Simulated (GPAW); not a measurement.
Band structure of GaCo (P1, 2 atoms in the cell).

```yaml
crystal:
  lattice:
    - [2.84723, 0.00000, 0.00000]
    - [0.00000, 2.84723, 0.00000]
    - [0.00000, 0.00000, 2.84723]
  atoms:
    - { symbol: Ga, position: [0.50032, 0.49863, 0.50471] }
    - { symbol: Co, position: [0.99968, 0.00137, 0.99529], spin: 3.0 }
```
(The spins are starting values, not results.)

Level of theory: PBE, GPAW PAW datasets PBE (gpaw-data 1.0.1) (plane waves; GPAW).

Settings: spinpol = true; mode = pw; ecut = 850 eV; xc = PBE; kpts = 7 7 7; mesh shift (steps) = 0 0 0; occupations.name = fermi-dirac; occupations.width = 0.1 eV; nbands = -8; convergence.density = 1e-05 e/electron; convergence.energy = 1e-05 eV/electron; symmetry.symmorphic = false; symmetry.tolerance = 0.0005; maxiter = 150.

The starting cell comes from a database of computed structures (which also holds hypothetical and non-ambient phases and stackings), without a prior relaxation at this level. Its atoms were displaced at random from the sites of space group no. 221. The starting moments vanished: the run ended non-magnetic, which need not be the lowest state.

Levels in eV from the Fermi level, bands 3 to 10 of the first spin channel:
```json
[
 {"point": "Γ", "3": "-2.72", "4": "-0.75", "5": "-0.75", "6": "-0.75", "7": "5.34", "8": "5.34", "9": "5.34", "10": "11.01"},
 {"point": "X", "3": "-2.44", "4": "-1.82", "5": "-1.81", "6": "-0.73", "7": "0.14", "8": "11.00", "9": "11.04", "10": "11.40"},
 {"point": "M", "3": "-3.31", "4": "-2.65", "5": "-1.28", "6": "-1.28", "7": "-0.23", "8": "2.50", "9": "3.29", "10": "11.99"},
 {"point": "R", "3": "-4.28", "4": "-0.19", "5": "-0.19", "6": "0.98", "7": "3.85", "8": "3.85", "9": "3.86", "10": "5.00"}
]
```

Bands cross the Fermi level along this path, so the cell is metallic at this level.

The net moment of the cell came out as 0.00 μB.
